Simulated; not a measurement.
A periodic model of amorphous Si30N41B:

```
BN41Si30
1.0
    9.43729     0.07319     0.18144
    0.07319     9.38534    -0.36813
    0.18144    -0.36813     9.18794
Si N B
30 41 1
Direct
  0.19336   0.37010   0.89773
  0.92437   0.41747   0.62626
  0.75764   0.21296   0.43786
  0.47418   0.38797   0.38236
  0.98084   0.14484   0.70112
  0.16814   0.10570   0.95325
  0.87959   0.91384   0.74809
  0.41362   0.23063   0.67052
  0.73341   0.70318   0.19570
  0.19739   0.90331   0.60149
  0.40249   0.22510   0.15435
  0.05735   0.43521   0.35556
  0.58003   0.44985   0.04334
  0.37849   0.84436   0.79714
  0.08926   0.66687   0.81928
  0.74657   0.54782   0.43903
  0.62414   0.75821   0.56386
  0.81675   0.37351   0.17678
  0.60455   0.01293   0.62519
  0.23511   0.46626   0.59773
  0.93682   0.88235   0.05117
  0.04856   0.60896   0.13407
  0.16674   0.88421   0.27490
  0.66918   0.02224   0.24198
  0.60836   0.45682   0.70475
  0.41383   0.90347   0.06880
  0.28484   0.66469   0.34650
  0.99099   0.14109   0.21701
  0.23318   0.17470   0.43464
  0.72553   0.23463   0.84327
  0.60759   0.62879   0.08950
  0.65855   0.59206   0.60797
  0.86666   0.56445   0.16932
  0.91696   0.50963   0.46905
  0.12690   0.06739   0.31718
  0.36391   0.54447   0.45943
  0.47298   0.39339   0.17721
  0.04763   0.79402   0.15849
  0.64316   0.06555   0.44507
  0.80928   0.14317   0.25733
  0.52852   0.50736   0.87503
  0.18690   0.80636   0.43921
  0.90858   0.23108   0.55336
  0.22848   0.76362   0.72931
  0.77398   0.38792   0.74650
  0.07019   0.52639   0.68769
  0.33352   0.81102   0.21046
  0.71938   0.32232   0.02187
  0.26579   0.24964   0.02831
  0.99126   0.32409   0.21552
  0.03207   0.97022   0.65538
  0.76742   0.87601   0.14724
  0.12437   0.54947   0.96148
  0.15629   0.55595   0.26707
  0.47606   0.87015   0.62950
  0.15048   0.34247   0.47857
  0.56131   0.15458   0.76095
  0.09185   0.22288   0.83124
  0.01754   0.04776   0.05080
  0.73579   0.88159   0.64670
  0.83830   0.09261   0.81187
  0.51342   0.05249   0.13659
  0.30545   0.37745   0.74120
  0.29190   0.09361   0.58837
  0.52329   0.34065   0.56823
  0.69404   0.38246   0.35164
  0.94367   0.79319   0.87291
  0.30123   0.97186   0.93286
  0.37701   0.23103   0.34078
  0.48781   0.78612   0.92543
  0.68279   0.70623   0.37933
  0.54444   0.65155   0.95303
```

Methods: PBE, scalar-relativistic without spin-orbit coupling; r2SCAN, scalar-relativistic without spin-orbit coupling; HSE06, scalar-relativistic without spin-orbit coupling. Neutral PBE cell, which sets geometry, pressure and energy: sampling: a 2×2×2 Γ-centred mesh; Fermi-Dirac width 0.02 eV; no spin polarisation. Exact exchange is cut at the faces of this 9 Å cell, which leaves hybrid gaps a finite-size error.

It comes from a melt-quench run on a machine-learned potential (CHGNet), relaxed afterwards by DFT. N atoms were pushed apart during the dynamics, to hinder bonds among them. The hot cell started wider than the set density and was brought back towards it in steps. It is the lowest in DFT energy of 2 quenches. It is a model cell: composition and starting density were chosen by hand, and all elements were melted together. No dispersion term was used. Cooling ran many orders faster than in experiment, which tends to leave more defects and strain. A cell of this size samples the disorder only roughly. The volume was held where the preparation left it and the shape relaxed.

Q: Give the pressure, the energy against reference phases and the spacing of the highest filled and lowest empty levels.

A: 
```json
{
 "Pressure on a 2×2×2 Γ-centred mesh": "-3.15 GPa",
 "Largest force and stress component on that mesh (the relaxation ran on the zone centre alone)": "0.08 eV/Å and 3.2 GPa",
 "Energy relative to beta Si3N4 + bulk hexagonal BN (AA') (lowest mix at this level among the phases computed, not always the ambient ones)": "0.381 eV/atom",
 "Level gap on a 2×2×2 Γ-centred mesh (PBE)": "2.27 eV",
 "Level gap at the zone centre (PBE)": "2.32 eV",
 "Level gap at the zone centre (r2SCAN)": "2.77 eV",
 "Level gap at the zone centre (HSE06)": "3.68 eV",
 "Distance between the nearest levels spread over more than a fifth of the atoms or a third of the atoms of their main element (six at least) (PBE, zone centre)": "2.48 eV"
}
```

Q: At PBE and the zone centre, how localised are the states just below and above the Fermi level (participation number: the atoms over which a state spreads)?

A: The highest filled state is spread over 9.9 atoms' worth, largest on N43, with weights by element (charge in smoothed Voronoi cells) N 0.90, Si 0.09, B 0.01. The lowest empty state is spread over 39.2 atoms' worth, largest on Si27, with weights by element (charge in smoothed Voronoi cells) Si 0.51, N 0.49, B 0.00.

At PBE the levels at the filled edge of the gap are localised (band-tail or defect states).

Neighbours within Si-Si 2.60 Å, Si-N 2.16 Å, Si-B 2.28 Å, N-N 1.70 Å, N-B 1.86 Å, B-B 1.97 Å count as bonded. Two cations that share two anions don't count as bonded, nor two that share one unless they lie closer than Si-Si 2.38 Å, Si-B 2.09 Å, B-B 1.80 Å.

Added carriers, by PBE, scalar-relativistic without spin-orbit coupling on the zone centre alone. Charged cells keep the cell fixed and stand in a uniform background, with no image correction, at a width of 0.01 eV; where the count is odd the moment is locked at 1 μB, unless the neutral cell bore moments. Each starts from the undistorted neutral geometry alone. PBE's self-interaction favours spread-out carriers, so it can miss traps that a hybrid finds.

Q: What happens at PBE when the cell takes an extra electron and the atoms relax?

A: Relaxation lowers the charged cell by 0.44 eV. The largest moves are N47 0.65 Å, Si26 0.36 Å, N68 0.36 Å, N62 0.33 Å. The level that holds the added charge spreads over 4.5 atoms' worth, most on Si27 (weight 0.44): a localised (trapped) carrier, which neighbours of that atom can share. Bonds broken: Si27-N47. Made neutral again at that geometry, the cell lies +0.86 eV from the neutral start.

Q: What happens at PBE when the cell takes a hole and the atoms relax?

A: Relaxation lowers the charged cell by 0.23 eV. The largest moves are N43 0.17 Å, Si2 0.17 Å, Si3 0.17 Å, N56 0.12 Å. The level that was emptied spreads over 3.9 atoms' worth, most on N45 (weight 0.39): a localised (trapped) carrier, which neighbours of that atom can share. No bond crosses its cut-off with a change of over 0.15 Å. Made neutral again at that geometry, the cell lies +0.79 eV from the neutral start.
